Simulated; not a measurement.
BP (R3m), PBE with spin-orbit coupling, rigid bands: Condition of this run: uniaxial stress along [111] of 12 GPa (compression positive) (the target of the relaxation). band gap 0.94 eV, N_c = 6.54e19 cm⁻³ and N_v = 6.05e18 cm⁻³ at 300 K, conductivity masses of 0.354 mₑ (electrons) and 0.336 mₑ (holes). Take k_BT = 0.02585 eV.

A film of it is 2 nm thick. Estimate the confinement energies in an infinite well.

ħ²π²/(2m t²) = 0.376 eV·nm²/(m/mₑ × t²) gives 266 meV for electrons and 280 meV for holes, so the gap would widen to about 1.49 eV. Finite barriers and nonparabolic bands lower this, and with several valleys or bands the heaviest mass along the normal sets the lowest level, not this average.

Find the intrinsic carrier density and the intrinsic Fermi level.

n_i = √(N_c N_v) exp(−E_g/2k_BT) = 1.99e19 × exp(−18.18) = 2.5e11 cm⁻³. The level lies (k_BT/2) ln(N_v/N_c) = -31 meV from mid-gap (positive towards the conduction band). Each 0.1 eV added to the gap lowers n_i by a factor of 6.9.

What thermal injection velocity √(2k_BT/πm) limits a ballistic channel?

9.04e6 cm/s for electrons and 9.28e6 cm/s for holes, a ratio of √(m_h/m_e) = 0.974, for dilute carriers.

Rigid, parabolic bands with the computed gap; masses take one relaxation time for all states and are averaged over directions. Under this stress conduction along [111] differs strongly from that across it, so the confinement energies and injection velocities depend on the direction of the film or channel. Geometry: cell and atoms relaxed with PBEsol.
